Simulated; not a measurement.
A structure of (Mg,Ti)O alloy cell MgTi3O4 (rock salt start) off equilibrium:

```
CELL_PARAMETERS angstrom
     -0.14353     4.33296     4.26845
      4.12580     0.00000     4.12488
      4.26933     4.33296    -0.14357
ATOMIC_POSITIONS crystal
  Mg 0.99537 0.99347 0.99555
  Ti 0.97755 0.00133 0.52155
  Mg 0.99554 0.51561 0.99538
  Ti 0.05047 0.47990 0.48715
  Ti 0.52155 0.99958 0.97754
  Ti 0.49070 0.02963 0.49056
  Ti 0.48716 0.48248 0.05045
  Ti 0.49056 0.48911 0.49070
  O  0.23144 0.25001 0.23054
  O  0.22535 0.24479 0.78521
  O  0.23053 0.78801 0.23145
  O  0.25416 0.74439 0.75703
  O  0.78520 0.24465 0.22536
  O  0.75311 0.27049 0.75427
  O  0.75703 0.74442 0.25416
  O  0.75428 0.72213 0.75309
```

Calculation: PBE (plane waves to 420 eV, PAW). Spin–orbit coupling is left out; the runs are not spin-polarised. Its k-point mesh 5×5×5, Fermi–Dirac width 0.05 eV.

### Question
What forces act on the atoms (eV/Å, in the order given), and what is the pressure?

### Answer
| atom | Fx | Fy | Fz |
|---|---|---|---|
| Mg1 | 0.586 | 0.281 | 0.578 |
| Ti2 | -0.352 | -0.712 | 0.332 |
| Mg3 | -0.586 | 0.281 | -0.578 |
| Ti4 | 0.594 | -0.287 | -0.533 |
| Ti5 | 0.352 | -0.712 | -0.332 |
| Ti6 | -0.333 | 0.257 | -0.370 |
| Ti7 | -0.594 | -0.286 | 0.532 |
| Ti8 | 0.333 | 0.257 | 0.369 |
| O9 | 0.270 | 0.631 | 0.304 |
| O10 | -0.450 | -0.077 | 0.442 |
| O11 | -0.270 | 0.631 | -0.304 |
| O12 | 0.362 | -0.197 | -0.360 |
| O13 | 0.450 | -0.078 | -0.442 |
| O14 | -0.299 | 0.105 | -0.306 |
| O15 | -0.362 | -0.197 | 0.360 |
| O16 | 0.300 | 0.105 | 0.305 |

Pressure: -1.29 GPa.
